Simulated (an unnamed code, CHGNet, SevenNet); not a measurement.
## How the volume per atom of IrGe₄ (P3₁21, No. 152, 15 atoms in the cell; start mp-489) moves with the method

No measured value is used here.

```
level (code)           value (Å³/atom)
---------------------  ---------------
CHGNet 0.3.0                     17.78
SevenNet-0                       17.99
SevenNet-l3i5                    18.06
LDA (unnamed code)                     16.92
PBE (unnamed code)                     18.01
PBEsol (unnamed code)                  17.29
PBE-D3(BJ) (unnamed code)              17.41
PBE-D4 (unnamed code)                  17.39
r²SCAN-D4 (unnamed code)               17.33
r²SCAN+rVV10 (unnamed code)            17.33
```

Density-functional levels without +SOC have no spin–orbit coupling. CHGNet 0.3.0, SevenNet-0, SevenNet-l3i5, LDA, PBE, PBEsol, PBE-D3(BJ), PBE-D4, r²SCAN-D4, r²SCAN+rVV10: the relaxation could not lower the start's symmetry, so the cell can be a saddle point above a distorted one. The unnamed code's density-functional and Hartree–Fock values are scalar-relativistic unless marked +SOC, with PAW data made under PBE.

Machine-learned potentials (CHGNet 0.3.0, SevenNet-0, SevenNet-l3i5) are trained on DFT data: a solid inside that data is no test of them.

A start named mp-… is a Materials Project structure, which need not be a measured phase.

The unnamed code is a quantum-chemistry and plane-wave program.
